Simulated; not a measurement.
Base system: ZnS in the zinc blende structure (space group F-43m, No. 216).

```
ZnS
1.0
    0.00000     2.72172     2.72172
    2.72172     0.00000     2.72172
    2.72172     2.72172     0.00000
Zn S
1 1
Direct
  0.00000   0.00000   0.00000
  0.25000   0.25000   0.25000
```

Cartesian axes are those of the cell as printed.

The values are results of an electronic-structure code, PBE, PAW, cutoff 420 eV, no spin-orbit coupling, not measurements.

Base values:

Valley order: Γ 2.02 eV; L along ⟨111⟩ 3.26 eV; X along ⟨100⟩ 3.45 eV
Volume per atom: 20.16 Å³

Modification: compressive biaxial strain of 1.00 % in the plane normal to [001], as in epitaxy on a mismatched substrate; the out-of-plane cell vector and the atoms relax.

Task: Estimate the effect on the valley order.

Result: The valley order (the lowest conduction-band minima on the path, energy above the VBM, named in the base's zone) becomes Γ 2.03 eV; L along [111] 3.25 eV; X along [010] 3.37 eV; X along [001] 3.48 eV (base: Γ 2.02 eV; L along ⟨111⟩ 3.26 eV; X along ⟨100⟩ 3.45 eV).

Task: What happens to the volume per atom?

Result: The volume per atom shrinks by 0.17 Å³ (20.16 Å³ → 19.99 Å³).

The levels and masses belong to the bands next to the band gap. Whether these cells are dynamically stable was not tested.
